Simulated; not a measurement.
Start of a relaxation of (MgS)18/(ZnSe)2 zinc blende (001) superlattice on Ge (MgS held in this type, which need not be the stable form):

```yaml
crystal:
  lattice:
    - [4.07765, 0.00000, 0.00000]
    - [0.00000, 4.07765, 0.00000]
    - [0.00000, 0.00000, 56.55605]
  atoms:
    - { symbol: Mg, position: [0.00000, 0.00000, 0.00000] }
    - { symbol: S, position: [0.50000, 0.00000, 0.02497] }
    - { symbol: Mg, position: [0.50000, 0.50000, 0.04994] }
    - { symbol: S, position: [0.00000, 0.50000, 0.07491] }
    - { symbol: Mg, position: [0.00000, 0.00000, 0.09988] }
    - { symbol: S, position: [0.50000, 0.00000, 0.12485] }
    - { symbol: Mg, position: [0.50000, 0.50000, 0.14982] }
    - { symbol: S, position: [0.00000, 0.50000, 0.17479] }
    - { symbol: Mg, position: [0.00000, 0.00000, 0.19976] }
    - { symbol: S, position: [0.50000, 0.00000, 0.22473] }
    - { symbol: Mg, position: [0.50000, 0.50000, 0.24970] }
    - { symbol: S, position: [0.00000, 0.50000, 0.27467] }
    - { symbol: Mg, position: [0.00000, 0.00000, 0.29964] }
    - { symbol: S, position: [0.50000, 0.00000, 0.32461] }
    - { symbol: Mg, position: [0.50000, 0.50000, 0.34958] }
    - { symbol: S, position: [0.00000, 0.50000, 0.37455] }
    - { symbol: Mg, position: [0.00000, 0.00000, 0.39952] }
    - { symbol: S, position: [0.50000, 0.00000, 0.42449] }
    - { symbol: Mg, position: [0.50000, 0.50000, 0.44946] }
    - { symbol: S, position: [0.00000, 0.50000, 0.47443] }
    - { symbol: Mg, position: [0.00000, 0.00000, 0.49940] }
    - { symbol: S, position: [0.50000, 0.00000, 0.52437] }
    - { symbol: Mg, position: [0.50000, 0.50000, 0.54934] }
    - { symbol: S, position: [0.00000, 0.50000, 0.57431] }
    - { symbol: Mg, position: [0.00000, 0.00000, 0.59928] }
    - { symbol: S, position: [0.50000, 0.00000, 0.62425] }
    - { symbol: Mg, position: [0.50000, 0.50000, 0.64922] }
    - { symbol: S, position: [0.00000, 0.50000, 0.67419] }
    - { symbol: Mg, position: [0.00000, 0.00000, 0.69916] }
    - { symbol: S, position: [0.50000, 0.00000, 0.72413] }
    - { symbol: Mg, position: [0.50000, 0.50000, 0.74910] }
    - { symbol: S, position: [0.00000, 0.50000, 0.77407] }
    - { symbol: Mg, position: [0.00000, 0.00000, 0.79904] }
    - { symbol: S, position: [0.50000, 0.00000, 0.82401] }
    - { symbol: Mg, position: [0.50000, 0.50000, 0.84898] }
    - { symbol: S, position: [0.00000, 0.50000, 0.87395] }
    - { symbol: Zn, position: [0.00000, 0.00000, 0.89907] }
    - { symbol: Se, position: [0.50000, 0.00000, 0.92434] }
    - { symbol: Zn, position: [0.50000, 0.50000, 0.94961] }
    - { symbol: Se, position: [0.00000, 0.50000, 0.97488] }
```

Calculation: PBE (plane waves to 420 eV, PAW). Spin–orbit coupling is left out. Its k-point mesh 6×6×1, Fermi–Dirac width 0.01 eV.

Held fixed: cell quantities a, b, angles; free forces relaxed under 0.02 eV/Å.

**Question.** What does it relax into, and how much energy is released?

**Answer.** The energy falls by 0.110 eV, and the end has space group Pmm2, which the start had and the run cannot lower.

```yaml
crystal:
  lattice:
    - [4.07765, 0.00000, 0.00000]
    - [0.00000, 4.07765, 0.00000]
    - [0.00000, 0.00000, 56.09720]
  atoms:
    - { symbol: Mg, position: [0.00000, 0.00000, 0.00045] }
    - { symbol: S, position: [0.50000, 0.00000, 0.02551] }
    - { symbol: Mg, position: [0.50000, 0.50000, 0.05051] }
    - { symbol: S, position: [0.00000, 0.50000, 0.07544] }
    - { symbol: Mg, position: [0.00000, 0.00000, 0.10040] }
    - { symbol: S, position: [0.50000, 0.00000, 0.12534] }
    - { symbol: Mg, position: [0.50000, 0.50000, 0.15030] }
    - { symbol: S, position: [0.00000, 0.50000, 0.17523] }
    - { symbol: Mg, position: [0.00000, 0.00000, 0.20019] }
    - { symbol: S, position: [0.50000, 0.00000, 0.22513] }
    - { symbol: Mg, position: [0.50000, 0.50000, 0.25009] }
    - { symbol: S, position: [0.00000, 0.50000, 0.27503] }
    - { symbol: Mg, position: [0.00000, 0.00000, 0.29999] }
    - { symbol: S, position: [0.50000, 0.00000, 0.32493] }
    - { symbol: Mg, position: [0.50000, 0.50000, 0.34990] }
    - { symbol: S, position: [0.00000, 0.50000, 0.37483] }
    - { symbol: Mg, position: [0.00000, 0.00000, 0.39980] }
    - { symbol: S, position: [0.50000, 0.00000, 0.42474] }
    - { symbol: Mg, position: [0.50000, 0.50000, 0.44971] }
    - { symbol: S, position: [0.00000, 0.50000, 0.47465] }
    - { symbol: Mg, position: [0.00000, 0.00000, 0.49962] }
    - { symbol: S, position: [0.50000, 0.00000, 0.52457] }
    - { symbol: Mg, position: [0.50000, 0.50000, 0.54954] }
    - { symbol: S, position: [0.00000, 0.50000, 0.57448] }
    - { symbol: Mg, position: [0.00000, 0.00000, 0.59946] }
    - { symbol: S, position: [0.50000, 0.00000, 0.62440] }
    - { symbol: Mg, position: [0.50000, 0.50000, 0.64937] }
    - { symbol: S, position: [0.00000, 0.50000, 0.67432] }
    - { symbol: Mg, position: [0.00000, 0.00000, 0.69929] }
    - { symbol: S, position: [0.50000, 0.00000, 0.72423] }
    - { symbol: Mg, position: [0.50000, 0.50000, 0.74920] }
    - { symbol: S, position: [0.00000, 0.50000, 0.77414] }
    - { symbol: Mg, position: [0.00000, 0.00000, 0.79912] }
    - { symbol: S, position: [0.50000, 0.00000, 0.82405] }
    - { symbol: Mg, position: [0.50000, 0.50000, 0.84900] }
    - { symbol: S, position: [0.00000, 0.50000, 0.87386] }
    - { symbol: Zn, position: [0.00000, 0.00000, 0.89655] }
    - { symbol: Se, position: [0.50000, 0.00000, 0.92187] }
    - { symbol: Zn, position: [0.50000, 0.50000, 0.94719] }
    - { symbol: Se, position: [0.00000, 0.50000, 0.97253] }
```
